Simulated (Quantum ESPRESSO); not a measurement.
# Short convergence ladders for Ge (Imma, 2 atoms in the cell)

```xyz
2
Lattice="-2.5084 2.6641 1.4441 2.5084 -2.6641 1.4441 2.5084 2.6641 -1.4441" Properties=species:S:1:pos:R:3 pbc="T T T"
Ge     2.5084    -1.3321     1.2591
Ge     0.0000     3.9962     0.1850
```

Base method: LDA (PZ), PSlibrary ultrasoft (LDA) pseudopotentials (plane waves; Quantum ESPRESSO).

Base settings: ecutwfc = 30 Ry; ecutrho = 180 Ry; occupations = smearing; smearing = fermi-dirac; degauss = 0.0073499 Ry; potentials = {Ge: Ge.pz-n-rrkjus_psl.1.0.0.UPF}; K_POINTS = automatic 11 11 11 0 0 0; conv_thr = 1e-10 Ry.

**Zone-centre phonons against the cutoff**

In this ladder: ph.x.tr2_ph = 1e-14; ph.x.fildyn = dyn.G; dynmat.x.fildyn = dyn.G; dynmat.x.asr = crystal. Moved along: ecutrho.

The mesh stays at the base's, so the ladder's end is converged at best in this setting alone.

Frequencies are those of the unrelaxed cell, without the LO-TO term of polar crystals.

Only quantities that move along the ladder and can be compared are tabulated.

| ecutwfc | highest zone-centre frequency (cm⁻¹) |
|---|---|
| 15 Ry | 156.8 |
| 26 Ry | 154.8 |
| 30 Ry | 154.1 |
| 36 Ry | 154.1 |
| 45 Ry | 154.0 |

Coarsest ecutwfc that holds the highest zone-centre frequency within 2 cm⁻¹ of the last step, with all finer ones: 26 Ry; the step before is off by 2.8 cm⁻¹.

**Zone-centre phonons against the mesh**

In this ladder: ph.x.tr2_ph = 1e-14; ph.x.fildyn = dyn.G; dynmat.x.fildyn = dyn.G; dynmat.x.asr = crystal.

Frequencies are those of the unrelaxed cell, without the LO-TO term of polar crystals.

Only quantities that move along the ladder and can be compared are tabulated.

| K_POINTS | highest zone-centre frequency (cm⁻¹) |
|---|---|
| automatic 4 4 4 0 0 0 | 150.2 |
| automatic 5 5 5 0 0 0 | 131.8 |
| automatic 7 7 7 0 0 0 | 141.6 |
| automatic 8 8 8 0 0 0 | 141.8 |
| automatic 10 10 10 0 0 0 | 156.9 |
| automatic 12 12 12 0 0 0 | 150.3 |
| automatic 15 15 15 0 0 0 | 151.9 |
| automatic 19 19 19 0 0 0 | 152.2 |

Coarsest K_POINTS that holds the highest zone-centre frequency within 1 cm⁻¹ of the last step, with all finer ones: automatic 15 15 15 0 0 0; the step before is off by 1.8 cm⁻¹.

Two neighbours can agree and both be off: automatic 7 7 7 0 0 0 and automatic 8 8 8 0 0 0 differ by 0.2 cm⁻¹ in the highest zone-centre frequency, yet lie about 10 cm⁻¹ from the last step.

**The force threshold of a relaxation**

On Ge (Imma, 2 atoms in the cell): one atom moved by 0.15 angstrom.

In this ladder: calculation = relax; tprnfor = default; tstress = default.

The mesh stays at the base's, so the ladder's end is converged at best in this setting alone.

Only quantities that move along the ladder and can be compared are tabulated.

| forc_conv_thr | free energy less the last step's (meV/atom) | largest force left (eV/Å) | relaxation steps |
|---|---|---|---|
| 0.0078 Ry/bohr | 6.91 | 0.0701 | 0 |
| 0.0039 Ry/bohr | 6.91 | 0.0701 | 0 |
| 0.0019 Ry/bohr | 0.01 | 0.0052 | 11 |
| 0.0012 Ry/bohr | 0.01 | 0.0051 | 11 |
| 0.00078 Ry/bohr | 0.01 | 0.0051 | 11 |
| 0.00039 Ry/bohr | 0.01 | 0.0051 | 11 |
| 0.00019 Ry/bohr | 0.00 | 0.0002 | 12 |
| 7.8e-05 Ry/bohr | 0.00 | 0.0002 | 12 |
| 3.9e-05 Ry/bohr | 0.00 | 0.0002 | 12 |

Coarsest forc_conv_thr that holds the largest force left within 0.02 eV/Å of the last step, with all finer ones: 0.0019 Ry/bohr; the step before is off by 0.070 eV/Å.

Coarsest forc_conv_thr that holds the free energy within 0.05 meV/atom of the last step, with all finer ones: 0.0019 Ry/bohr; the step before is off by 6.9 meV/atom.

Two neighbours can agree and both be off: 0.0078 Ry/bohr and 0.0039 Ry/bohr differ by 0.00 meV/atom in the free energy, yet lie about 6.9 meV/atom from the last step.

On the base run: the starting cell comes from a database of computed structures (which also holds hypothetical and non-ambient phases and stackings), without a prior relaxation at this level. Its lattice was rescaled by up to half a per cent. In the base run, with a pressure of about -5 GPa the cell is away from its equilibrium volume at this level.

Left out of this page: 2 runs of the series failed or unconverged.
